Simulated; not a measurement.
Cs2AgBiBr6, response to strain

Take Cs₂AgBiBr₆ (space group Fm-3m, No. 225; a = 11.344 Å) as the base. Axes: x, y, z lie along the cube axes.

Strains are applied to the cell and any free atomic positions relax; under biaxial strain the out-of-plane vector relaxes too.

All numbers come from an electronic-structure code, r2SCAN, PAW, cutoff 500 eV, no spin-orbit coupling, earlier PAW set.

Notes on the quantities. pressure: mean of the normal stresses, compression positive; energy relative to the base: free energy F.

| case | smallest direct gap | pressure | energy relative to the base | gap character |
|---|---|---|---|---|
| base | 2.70 eV | 0.00 GPa | 0 meV/atom | indirect, X → L |
| biaxial strain −4.07 %, plane normal [001], relaxed out of plane | 2.60 eV | 1.80 GPa | +22 meV/atom | indirect, X → N |
| biaxial strain −0.96 %, plane normal [110], relaxed out of plane | 2.70 eV | 0.25 GPa | +0.8 meV/atom | indirect, X → R |
| isotropic strain −3.34 % | 2.75 eV | 3.35 GPa | +33 meV/atom | indirect, X → L |
| uniaxial strain ε_yy = −0.57 % | 2.72 eV | ___ | +0.2 meV/atom | indirect, M → N |
| uniaxial strain ε_zz = −3.52 % | 2.74 eV | 1.07 GPa | ___ | indirect, M → N |
| uniaxial strain ε_zz = +0.39 % | 2.70 eV | -0.09 GPa | +0.1 meV/atom | indirect, X → N |

**Question.** What belongs in the blanks?

**Answer.** 
- uniaxial strain ε_yy = −0.57 %, pressure: 0.15 GPa
- uniaxial strain ε_zz = −3.52 %, energy relative to the base: +7.1 meV/atom

Spin-orbit coupling, missing from the scalar runs, can matter with Bi. Whether these cells are dynamically stable was not tested. Labels are those of the standard path for the cell's own space group.
